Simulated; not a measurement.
How the band gap of La2Ti2O7 (Cmc2₁, No. 36, 22 atoms in the cell; start mp-8154) moves with the method

No measured value is used here.

```
level (code)              value (eV)
-------------------  ---------------
LDA         2.77 (indirect)
PBEsol+SOC  2.81 (indirect)
r²SCAN+SOC  3.25 (indirect)
```

Computed values are for a static lattice. Spin–orbit coupling is included only where a level's name says +SOC; with heavier elements it mostly lowers gaps and can invert bands.  PBEsol+SOC, r²SCAN+SOC: the gap is read on the k mesh or supercell of the run alone and can be too large. Values are at the PBEsol cell. Cutoffs and k meshes differ between the levels. The program's density-functional and Hartree–Fock values are scalar-relativistic unless marked +SOC, with PAW data made under PBE.

A start named mp-… is a Materials Project structure, which need not be a measured phase.

The program is a code for electronic structure.
